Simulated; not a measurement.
```yaml
crystal:
  lattice:
    - [-0.01020, 2.75548, 2.75548]
    - [2.74529, 0.00000, 2.74529]
    - [2.75548, 2.75548, -0.01020]
  atoms:
    - { symbol: Ca, position: [0.00000, 0.00000, 0.00000] }
    - { symbol: F, position: [0.25037, 0.24963, 0.25037] }
    - { symbol: F, position: [0.74963, 0.75037, 0.74963] }
```

No spin polarisation.

Method: PBE, PAW, cutoff 420 eV, scalar-relativistic without spin-orbit coupling. Settings: 10×10×10 k-points, 0.05 eV Fermi–Dirac smearing.

Question: Predict the stress, electron mass and band gap.

Answer: The stress (xx, yy, zz, yz, xz, xy; compression positive) comes out as (0.00, 0.00, 0.00, 0.00, 0.21, 0.00) GPa, the electron mass is 0.55 mₑ (at Γ) and the band gap is 7.14 eV.

The cells carry an imposed strain or load. Masses are band curvatures over ±0.01 Å⁻¹ around the edge. No phonon test of stability was made. The cell was made from CaF₂ in the fluorite structure (space group Fm-3m, No. 225) by this change: tensor shear ε_xz = −0.37 %.
